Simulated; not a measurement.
Consider Ag in the fcc (Cu type) structure (space group Fm-3m, No. 225; a = 4.104 Å; relaxed with 0.1 eV smearing). Axes: x, y, z lie along the cube axes.

Calculations: r2SCAN, no spin-orbit coupling.

Strains are applied to the cell and any free atomic positions relax.

One change was made to it. Results:

The energy increases by 2.8 meV/atom; the shortest interatomic distance drops by 0.029 Å (2.902 Å → 2.873 Å).

Problem. Which of these changes matches the shifts?
(A) uniaxial strain ε_zz = −0.50 %
(B) uniaxial strain ε_zz = −1.50 %
(C) uniaxial strain ε_zz = −3.00 %
(D) uniaxial strain ε_zz = −2.00 %
(E) uniaxial strain ε_zz = −1.00 %

Solution. D, uniaxial strain ε_zz = −2.00 %. For comparison, the energy relative to the base in the other runs: uniaxial strain ε_zz = −0.50 % gives +0.2 meV/atom; uniaxial strain ε_zz = −1.00 % gives +0.7 meV/atom; uniaxial strain ε_zz = −1.50 % gives +1.6 meV/atom; uniaxial strain ε_zz = −3.00 % gives +6.4 meV/atom.

No phonon test of stability was made.
